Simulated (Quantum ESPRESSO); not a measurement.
The steps of a band-structure calculation for a (101) slab of PbTe (cut from a parent of space group no. 225; 16 atoms in the cell) with Quantum ESPRESSO.

Computed with PBEsol, GBRV 1.5 ultrasoft (PBESOL) pseudopotentials (plane waves; Quantum ESPRESSO 7.5).

Step 1 (scf):

```fortran
&CONTROL
  calculation = 'scf'
  outdir = './out'
  pseudo_dir = './'
  tprnfor = .true.
  tefield = .true.
  dipfield = .true.
/
&SYSTEM
  ibrav = 0
  nat = 16
  ntyp = 2
  ecutwfc = 40
  ecutrho = 200
  occupations = 'smearing'
  smearing = 'cold'
  degauss = 0.0099958
  edir = 3
  emaxpos = 0.970
  eopreg = 0.05
  eamp = 0.0
/
&ELECTRONS
  conv_thr = 1.0d-9
  mixing_beta = 0.3
/
ATOMIC_SPECIES
Te   127.6000  te_pbesol_v1.uspp.F.UPF
Pb   207.2000  pb_pbesol_v1.uspp.F.UPF
ATOMIC_POSITIONS {angstrom}
Te    0.0000000000    7.8227738750    7.9999931520
Te    3.1608780000    1.1175391250   10.2839948532
Te    0.0000000000    3.3526173750    7.9999931520
Te    3.1608780000    5.5876956250   10.2839948532
Te    0.0000000000    3.3526173750   12.5679051468
Te    3.1608780000    5.5876956250   14.8519068480
Te    0.0000000000    7.8227738750   12.5679051468
Te    3.1608780000    1.1175391250   14.8519068480
Pb    0.0000000000    5.5876956250   10.2839948532
Pb    3.1608780000    3.3526173750    7.9999931520
Pb    0.0000000000    1.1175391250   10.2839948532
Pb    3.1608780000    7.8227738750    7.9999931520
Pb    0.0000000000    1.1175391250   14.8519068480
Pb    3.1608780000    7.8227738750   12.5679051468
Pb    0.0000000000    5.5876956250   14.8519068480
Pb    3.1608780000    3.3526173750   12.5679051468
K_POINTS {automatic}
2 1 1  0 0 0
CELL_PARAMETERS {angstrom}
   6.3217560000     0.0000000000     0.0000000000
   0.0000000000     8.9403130000     0.0000000000
   0.0000000000     0.0000000000    22.8519000000
```

Step 2 (bands):

```fortran
&CONTROL
  calculation = 'bands'
  outdir = './out'
  pseudo_dir = './'
  verbosity = 'high'
  tefield = .true.
  dipfield = .true.
/
&SYSTEM
  ibrav = 0
  nat = 16
  ntyp = 2
  ecutwfc = 40
  ecutrho = 200
  occupations = 'smearing'
  smearing = 'cold'
  degauss = 0.0099958
  nbnd = 94
  edir = 3
  emaxpos = 0.970
  eopreg = 0.05
  eamp = 0.0
/
&ELECTRONS
  conv_thr = 1.0d-9
  startingwfc = 'random'
  diago_thr_init = 1.0d-6
  diagonalization = 'cg'
/
ATOMIC_SPECIES
Te   127.6000  te_pbesol_v1.uspp.F.UPF
Pb   207.2000  pb_pbesol_v1.uspp.F.UPF
ATOMIC_POSITIONS {angstrom}
Te    0.0000000000    7.8227738750    7.9999931520
Te    3.1608780000    1.1175391250   10.2839948532
Te    0.0000000000    3.3526173750    7.9999931520
Te    3.1608780000    5.5876956250   10.2839948532
Te    0.0000000000    3.3526173750   12.5679051468
Te    3.1608780000    5.5876956250   14.8519068480
Te    0.0000000000    7.8227738750   12.5679051468
Te    3.1608780000    1.1175391250   14.8519068480
Pb    0.0000000000    5.5876956250   10.2839948532
Pb    3.1608780000    3.3526173750    7.9999931520
Pb    0.0000000000    1.1175391250   10.2839948532
Pb    3.1608780000    7.8227738750    7.9999931520
Pb    0.0000000000    1.1175391250   14.8519068480
Pb    3.1608780000    7.8227738750   12.5679051468
Pb    0.0000000000    5.5876956250   14.8519068480
Pb    3.1608780000    3.3526173750   12.5679051468
K_POINTS {crystal_b}
6
  0.00000000   0.00000000   0.00000000   5  ! G
  0.50000000   0.00000000   0.00000000   4  ! X
  0.50000000   0.50000000   0.00000000   5  ! S
  0.00000000   0.50000000   0.00000000   4  ! Y
  0.00000000   0.00000000   0.00000000   6  ! G
  0.50000000   0.50000000   0.00000000   1  ! S
CELL_PARAMETERS {angstrom}
   6.3217560000     0.0000000000     0.0000000000
   0.0000000000     8.9403130000     0.0000000000
   0.0000000000     0.0000000000    22.8519000000
```

Step 3 (bands.x):

```fortran
&BANDS
  outdir = './out'
  filband = 'bands.dat'
  lsym = .false.
/
```

Output of bands (abridged):

```
     Presently no symmetry can be used with electric field

     Atomic positions and unit cell read from directory:
     ./out/pwscf.save/

     Found identity + (  0.0000  0.5000  0.0000) symmetry
     This is a supercell, fractional translations are disabled
     G-vector sticks info
     --------------------
     sticks:   dense  smooth     PW     G-vecs:    dense   smooth      PW
   [... lines left out ...]
     unit-cell volume          =    8715.8424 (a.u.)^3
   [... lines left out ...]
    -3.9628  -3.5182  -3.5182  -3.1082  -2.6692  -2.6692  -2.2769  -2.2769
    -2.0716  -2.0534  -1.9438  -1.7863  -1.7863  -1.4661  -1.4661  -1.2399
    -0.9513  -0.9000  -0.3977  -0.1486   0.0195   0.0195   0.2557   0.3902
     1.3746   1.3747   1.5657   2.3119   2.6666   2.9964   3.1076   3.1078
     3.4087   3.7175   3.8943   3.8943   4.1460   4.1461

          k = 0.1000 0.0000 0.0000 ( 37212 PWs)   bands (ev):

   -16.6481 -16.6481 -16.6412 -16.6411 -16.6299 -16.6298 -16.6156 -16.6156
   -16.6043 -16.6038 -16.6014 -16.6014 -16.5976 -16.5976 -16.5909 -16.5909
   -16.5753 -16.5752 -16.5745 -16.5745 -16.1152 -16.0908 -16.0908 -16.0761
   -16.0412 -16.0389 -16.0389 -16.0295 -16.0295 -16.0247 -16.0206 -16.0137
   -16.0137 -16.0119 -16.0040 -16.0034 -15.9978 -15.9915 -15.9727 -15.9727
   -11.4791 -10.6294 -10.2713 -10.2713  -9.6326  -9.6130  -9.6129  -9.5462
    -7.7937  -7.2983  -7.2933  -7.2933  -6.9426  -6.9426  -6.8358  -5.5668
    -3.7731  -3.4866  -3.4866  -2.9268  -2.4864  -2.4863  -2.0909  -2.0909
    -2.0369  -1.9134  -1.8725  -1.8023  -1.8022  -1.4758  -1.4758  -1.0503
    -0.9152  -0.8909  -0.4449  -0.1745  -0.0128  -0.0127   0.2697   0.3851
     1.3499   1.3499   1.5003   2.2777   2.6202   2.9446   3.0249   3.0250
     3.3355   3.7165   3.8412   3.8412   4.3052   4.3363

   [... 23 blocks of this kind left out ...]
```

Output of bands.x (abridged):

```
     Reading xml data from directory:

     ./out/pwscf.save/

     G-vector sticks info
     --------------------
     sticks:   dense  smooth     PW     G-vecs:    dense   smooth      PW
     Sum        3209    2561    699               416291   297749   43217

     negative rho (up, down):  1.237E-01 0.000E+00

     Adding external electric field

     Computed dipole along edir(3) :
        Dipole               -0.0002 Ry au,         -0.0004 Debye
        Dipole field         -0.0000 Ry au,

        Potential amp.        0.0000 Ry
        Total length         41.0246 bohr

     Reading collected, re-writing distributed wavefunctions
     high-symmetry point:  0.0000 0.0000 0.0000   x coordinate   0.0000
     high-symmetry point:  0.5000 0.0000 0.0000   x coordinate   0.5000
     high-symmetry point:  0.5000 0.3536 0.0000   x coordinate   0.8536
     high-symmetry point:  0.0000 0.3536 0.0000   x coordinate   1.3536
     high-symmetry point:  0.0000 0.0000 0.0000   x coordinate   1.7071
     high-symmetry point:  0.5000 0.3536 0.0000   x coordinate   2.3195

     Plottable bands (eV) written to file bands.dat.gnu
     Bands written to file bands.dat

   JOB DONE.
```

The starting cell has typed, rounded lattice constants, without a prior relaxation at this level. The slab is cut from that crystal, and its faces are unrelaxed. Its lattice was rescaled in the plane by a random factor within 2.5 % of one. Spin–orbit coupling is left out, though it is strong in Pb and Te and shifts and splits the bands near the gap. The density comes from a coarse 2 × 1 × 1 k-mesh, so the band energies aren't converged.
